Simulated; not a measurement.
Take HfB$_{2}$ (space group P6/mmm, No. 191; a = 3.146 Å, c = 3.486 Å; relaxed with 0.1 eV smearing) as the base.

Structures relaxed with plane-wave PAW DFT at the PBE level (unnamed code 420 eV), no spin-orbit coupling.

Base:

Simulated powder pattern, Cu Kα, λ = 1.54184 Å (kinematic, ideal powder, no thermal factors, no anomalous dispersion; the 8 strongest lines at most, above 2 %, up to 2θ = 90°):

```tsv
2θ (°)	I/Imax (%)	hkl
25.55	44	(001)
32.88	81	(100)
42.09	100	(101)
58.70	20	(110)
63.34	26	(102)
65.06	23	(111)
74.84	19	(201)
82.63	16	(112)
```

After one change:

Simulated powder pattern, Cu Kα, λ = 1.54184 Å (kinematic, ideal powder, no thermal factors, no anomalous dispersion; the 8 strongest lines at most, above 2 %, up to 2θ = 90°):

```csv
2θ (°),I/Imax (%)
25.42,44
32.71,81
41.87,100
58.38,20
62.99,26
64.69,23
74.40,19
82.13,16
```

### Question
Which change produced these results?
(A) isotropic strain +1.00 %
(B) isotropic strain +0.50 %
(C) isotropic strain −2.50 %
(D) isotropic strain +2.50 %

### Answer
B, isotropic strain +0.50 %. Its volume per atom is 10.11 Å³ against 9.96 Å³, and its space group is P6/mmm (No. 191).

Stability against distortions was not tested. The final runs are not spin-polarised.
